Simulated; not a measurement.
Take Ca(OH)2 (space group P-3m1, No. 164; a = 3.623 Å, c = 5.001 Å; layered) as the base.

Level of theory: Kohn–Sham DFT with the PBE functional, run with PAW and 420 eV plane waves, no spin-orbit coupling.

One change was made to it. Results:

The band gap increases by 0.33 eV (4.09 eV → 4.42 eV); the density rises by 0.203 g/cm³ (2.16 g/cm³ → 2.37 g/cm³); the c/a ratio decreases by 0.056 to 1.324.

**Question.** Which change produced these results?
A) pressure 7 GPa
B) pressure 3 GPa
C) pressure 75 GPa
D) pressure 50 GPa
E) pressure −1 GPa

**Answer.** B, pressure 3 GPa. For comparison, the band gap in the other runs: pressure 75 GPa gives 4.22 eV; pressure −1 GPa gives 3.82 eV; pressure 7 GPa gives 4.70 eV; pressure 50 GPa gives 4.73 eV.

Load acts through the strain it causes; cell and atoms are relaxed under it. Stability against distortions was not tested. Competing high-pressure phases were not computed. No dispersion term is included, though the crystal is made of layers, chains or molecules, so its spacings can come out too wide.
